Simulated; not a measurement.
End structure of Cl on the 1x1 (101) (indexed on the two-atom tetragonal cell) surface of TiAl (cut with top plane Al + Ti), one in a 2x1 cell, started at the site 'bridge Ti-Ti (span 2.8 Å)':

```xyz
17
Lattice="5.6510 0.0000 0.0000 0.0000 4.9523 0.0000 0.0000 0.0000 26.0000" Properties=species:S:1:pos:R:3 pbc="T T T"
Al     0.0000     3.2727     9.4538
Al     2.8255     3.2727     9.4538
Ti     1.4127     0.8065     9.5916
Ti     4.2382     0.8065     9.5916
Al     0.0000     1.7228    11.8277
Al     2.8255     1.7228    11.8277
Ti     1.4127     4.1996    11.8549
Ti     4.2382     4.1996    11.8549
Al     0.0000     0.1417    14.1470
Al     2.8255     0.1198    14.1743
Ti     1.4117     2.6084    14.1639
Ti     4.2393     2.6084    14.1639
Al     0.0000     3.5673    16.4378
Al     2.8255     3.5287    16.5107
Ti     1.4146     0.9858    16.4429
Ti     4.2364     0.9858    16.4429
Cl     0.0000     1.8197    18.3109
```

Model: 17-atom slab, 7.1 Å thick at the start under the adsorbate (thin: gaps and levels are the slab's own), 5x6x1 mesh, Fermi-Dirac 0.1 eV, dipole correction, single point; on the structure that PBE left under its start's symmetry; no spin, no spin-orbit, no U, no dispersion correction. At the end it is bonded to Al + 2 Ti. In PBE it is, or lies within 0.03 eV of, the lowest of the starts that converged; the order may differ at this level.

A negative adsorption energy means that the adsorbate is more stable on the surface than in its reference.

**Question.** Predict the change of the step from the bottom to the top vacuum level, against the clean slab from r2SCAN, at the PBE geometry run with an electronic-structure code.

**Answer.** 0.083 eV

**Question.** Predict the work function of the top face from r2SCAN, at the PBE geometry.

**Answer.** 4.45 eV

**Question.** What is the computed adsorption energy against ½ Cl2(g) at the same level (r2SCAN, at the PBE geometry)?

**Answer.** -3.34 eV

**Question.** What is the computed change of the work function (r2SCAN, at the PBE geometry)?

**Answer.** 0.075 eV
